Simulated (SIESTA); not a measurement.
## Parameter sweep on SrMnPF (P4/nmm, 8 atoms in the cell)

```
CELL_PARAMETERS angstrom
      4.21252     0.00000     0.00000
      0.00000     4.21252     0.00000
      0.00000     0.00000     9.19900
ATOMIC_POSITIONS crystal
  Sr 0.00000 0.50000 0.84750
  Sr 0.50000 0.00000 0.15250
  Mn 0.50000 0.50000 0.50000
  Mn 0.00000 0.00000 0.50000
  P  0.00000 0.50000 0.33457
  P  0.50000 0.00000 0.66543
  F  0.50000 0.50000 0.00000
  F  0.00000 0.00000 0.00000
```
Moments meant for the start (each program seeds them in its own way; μB, in the order of the atoms Sr Sr Mn Mn P P F F): 0.0 0.0 4.0 4.0 0.0 0.0 0.0 0.0.

Base run A: GGA PBEsol+U, numerical atomic orbitals DZP, PseudoDojo PBEsol standard norm-conserving potentials (rewritten from UPF to PSML) run with SIESTA, self-consistent single point.

Its settings: XC.functional = GGA; XC.authors = PBEsol; potentials = PseudoDojo PBEsol standard; PAO.BasisSize = DZP; PAO.EnergyShift = 0.01 Ry; MeshCutoff = 400 Ry; kgrid.MonkhorstPack = 5 5 3; OccupationFunction = FD; ElectronicTemperature = 1160.45 K; Spin = polarized; DM.InitSpin = [1 +0.00, 2 +0.00, 3 +4.00, 4 +4.00, 5 +0.00, 6 +0.00, 7 +0.00, 8 +0.00]; DFTU.ProjectorGenerationMethod = 2; DFTU.CutoffNorm = 0.9; DFTU.FirstIteration = true; DFTU.proj = [Mn 1, n=3 2, 3.90 0.00, 0.00 0.00]; MaxSCFIterations = 150; SCF.Mixer.Method = Pulay; SCF.Mixer.Weight = 0.1; SCF.Mixer.History = 6; SCF.DM.Tolerance = 1.0E-05.

The starting cell comes from a database of computed structures (which also holds hypothetical and non-ambient phases and stackings), without a prior relaxation at this level. Its lattice was rescaled by a random factor within 2.5 % of one. All runs are ferromagnetic, as in the typed start; antiferromagnetic orders, which are usual in layered manganese pnictides, were not tried and may lie lower. With U or open f shells several self-consistent states can exist. Values carry the incompleteness of an atom-centred basis. In the base run, with a pressure of about -4 GPa the cell is away from its equilibrium volume at this level.

ΔF is the free energy per atom less that of run A. A dash stands where there is no value to compare (another energy zero or no entropy term, no result, no spin, no clean gap, or a mesh too coarse for one). Runs A and C to J differ in U, so their ΔF shows how the Hubbard term shifts the total energy, not which run is more stable or more accurate. Run B has no Hubbard term, and its energy is not compared.

Runs:
- B: DFTU.ProjectorGenerationMethod: 2 → default; DFTU.CutoffNorm: 0.9 → default; DFTU.FirstIteration: true → default; DFTU.proj: [Mn 1, n=3 2, 3.90 0.00, 0.00 0.00] → default [GGA PBEsol]
- C: DFTU.proj: [Mn 1, n=3 2, 3.90 0.00, 0.00 0.00] → [Mn 1, n=3 2, 1.00 0.00, 0.00 0.00]
- D: DFTU.proj: [Mn 1, n=3 2, 3.90 0.00, 0.00 0.00] → [Mn 1, n=3 2, 2.00 0.00, 0.00 0.00]
- E: DFTU.proj: [Mn 1, n=3 2, 3.90 0.00, 0.00 0.00] → [Mn 1, n=3 2, 3.00 0.00, 0.00 0.00]
- F: DFTU.proj: [Mn 1, n=3 2, 3.90 0.00, 0.00 0.00] → [Mn 1, n=3 2, 4.00 0.00, 0.00 0.00]
- G: DFTU.proj: [Mn 1, n=3 2, 3.90 0.00, 0.00 0.00] → [Mn 1, n=3 2, 5.00 0.00, 0.00 0.00]
- H: DFTU.proj: [Mn 1, n=3 2, 3.90 0.00, 0.00 0.00] → [Mn 1, n=3 2, 6.00 0.00, 0.00 0.00]
- I: DFTU.proj: [Mn 1, n=3 2, 3.90 0.00, 0.00 0.00] → [Mn 1, n=3 2, 7.00 0.00, 0.00 0.00]
- J: DFTU.proj: [Mn 1, n=3 2, 3.90 0.00, 0.00 0.00] → [Mn 1, n=3 2, 8.00 0.00, 0.00 0.00]

| run | ΔF (meV/atom) | pressure (GPa) | largest force (eV/Å) | size of the net moment (μB/atom) | Hubbard energy (eV/atom) |
|---|---|---|---|---|---|
| A | 0.00 | -3.51 | 0.237 | 1.22 | 0.302 |
| B | – | -7.89 | 1.190 | 1.07 | – |
| C | -263.3 | -6.19 | 0.745 | 1.15 | 0.108 |
| D | -162.3 | -5.15 | 0.481 | 1.18 | 0.189 |
| E | -72.8 | -4.26 | 0.275 | 1.20 | 0.254 |
| F | 7.7 | -3.44 | 0.236 | 1.22 | 0.306 |
| G | 80.9 | -2.76 | 0.225 | 1.24 | 0.351 |
| H | 148.6 | -2.22 | 0.213 | 1.24 | 0.392 |
| I | 212.0 | -1.78 | 0.270 | 1.25 | 0.430 |
| J | 271.8 | -1.39 | 0.361 | 1.25 | 0.465 |

Run I against A: The free energy goes up by 212 meV/atom (a shift that comes with the larger U, not a loss of stability), the pressure goes from -3.51 to -1.78 GPa, the largest force goes from 0.237 to 0.270 eV/Å and the size of the net moment moves little (1.22 to 1.25 μB/atom).

Run B against A: The pressure goes from -3.51 to -7.89 GPa, the largest force goes from 0.237 to 1.190 eV/Å and the size of the net moment goes from 1.22 to 1.07 μB/atom.
